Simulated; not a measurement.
**Point defect Mg on the Zn site + O vacancy (Mg_Zn+V_O) in wurtzite ZnO**

The numbers are results of PBE, PAW (plane waves to 420 eV), not measurements. The supercell holds 96 host sites (3×2×2 repeats of a cell of 8 atoms), with a 2×2×2 shifted k-point sampling for the final energies. Sites at the start: the Zn site; O 2.00 Å away. Energies of charged states are corrected for periodic images (point charge plus alignment at distant sites). Dielectric constants: PBE linear response of the host. Host gap at this level: 0.74 eV. These values are not converged in cell size to better than tenths of an eV. PBE underestimates the host's gap, which shifts levels and can delocalise carriers. Spin–orbit coupling is left out. Each state is the lowest found from its start.

Formation energies E_f are given with the Fermi level at the valence-band maximum. Chemical conditions: O-rich (Δμ(O) = 0.00 eV, Δμ(Zn) = -2.85 eV, Δμ(Mg) = -5.37 eV, bounded by rock-salt MgO; only phases computed here count, gases as isolated molecules at 0 K); Zn-rich (Δμ(O) = -2.85 eV, Δμ(Zn) = 0.00 eV, Δμ(Mg) = -2.52 eV, bounded by rock-salt MgO; only phases computed here count, gases as isolated molecules at 0 K). Reference phases: Mg: hcp Mg, O: O2 molecule in a box, Zn: hcp Zn.

The name describes the start; the neighbours show where the atoms ended.

Charges with a result: +2, +1, 0, −1. Others weren't obtained, and one of them could lie lower, also by skipping a charge.

```tsv
charge	moment (μB)	largest move off a lattice site (Å)	neighbours of the last Mg atom of the defect at the end (Å)	image correction with alignment (eV)	E_f, O-rich (eV)	E_f, Zn-rich (eV)
+2	not spin-polarised	0.50	O 1.92, O 1.92, O 1.93, Zn 3.00, Zn 3.00, Zn 3.08, Zn 3.09	0.45	2.77	-0.07
+1	1.0	0.18	O 1.94, O 1.94, O 1.95	0.09	3.68	0.83
0	not spin-polarised	0.26	O 1.96, O 1.96, O 1.97	0.00	4.20	1.35
−1†	quenched	0.28	O 1.96, O 1.96, O 1.97	0.18	–	–
```

† Not settled in this cell, so no level is given: charge −1: a level filled in part, carriers not clearly localised, level within 0.1 eV of a band edge or past it.

Starting moments that weren't kept: charge −1 began with 1 μB and ended with 0.0.

Transition levels above the valence-band maximum: ε(+2/+1) = 0.91 eV; ε(+1/0) = 0.52 eV. The first lies above the second, so by these numbers +1 is at no Fermi level the lowest of the three charges: neither is a thermodynamic level, and the defect goes straight from +2 to 0 (negative U). The first also lies past the conduction-band edge, as the host's gap is only 0.74 eV here.

Flagged in the runs: a host whose relaxation on this sampling wasn't shown to rest.

All states together cost roughly 11 core-hours.
